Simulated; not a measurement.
**O on the 1x1 (100) surface of rock-salt MgO (cut with top plane Mg + O), one in a 2x2 cell, started at the site 'top O'**

The numbers are results of r2SCAN, at the PBE geometry and the start's symmetry (plane waves to 500 eV, PAW), not measurements.

Model: 33-atom slab, 6.4 Å thick at the start under the adsorbate (thin: gaps and levels are the slab's own), 3x3x1 mesh, Fermi-Dirac 0.01 eV, dipole correction, single point; on the structure that PBE left under its start's symmetry; spin-polarised, no spin-orbit, no U, no dispersion correction. The starting moment vanished. The program's check for a lower electronic state was not made. At the end it is bonded to 4 Mg + O. In PBE it is, or lies within 0.03 eV of, the lowest of the starts that converged; the order may differ at this level.

```json
{
  "energy of the end state, in which the adsorbate paired with a surface O atom, against ½ O2(g) at the same level": "1.08 eV",
  "change_of_the_step_from_the_bottom_to_the_top_vacuum_level_against_the_clean_slab": "1.08 eV",
  "height of the binding atom over the mean of the host atoms within 0.3 Å of the top one": "1.315 Å",
  "magnetic_moment_of_the_cell": "0.00 μB",
  "cost": "around 5 core-minutes (rough)"
}
```

A negative adsorption energy means that the adsorbate is more stable on the surface than in its reference.
